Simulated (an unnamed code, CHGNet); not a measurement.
For ZrO₂ (P4₂/nmc, No. 137; high-temperature phase), the machine-learned potential CHGNet 0.3.0 (trained on PBE and PBE+U data) gives:

| Quantity | Value |
|---|---|
| lattice constant a | 3.645 Å |
| lattice parameter c | 5.286 Å |
| polycrystal shear modulus | 43.7 GPa |

**Question.** What does r²SCAN (plane waves, PAW; the unnamed code) give for the same quantities?

**Answer.** 
- lattice constant a: 3.601 Å (drops by 1.2 %)
- lattice parameter c: 5.229 Å (falls by 1.1 %)
- Voigt–Reuss–Hill shear modulus: 70.2 GPa (grows by 61 %)

Changes are worked out from the printed values.

Unless a cell is named, each level is at its own relaxed cell (CHGNet 0.3.0 11.71, r²SCAN 11.30 Å³/atom).

The unnamed code's density-functional and Hartree–Fock values are scalar-relativistic unless marked +SOC, with PAW data made under PBE.
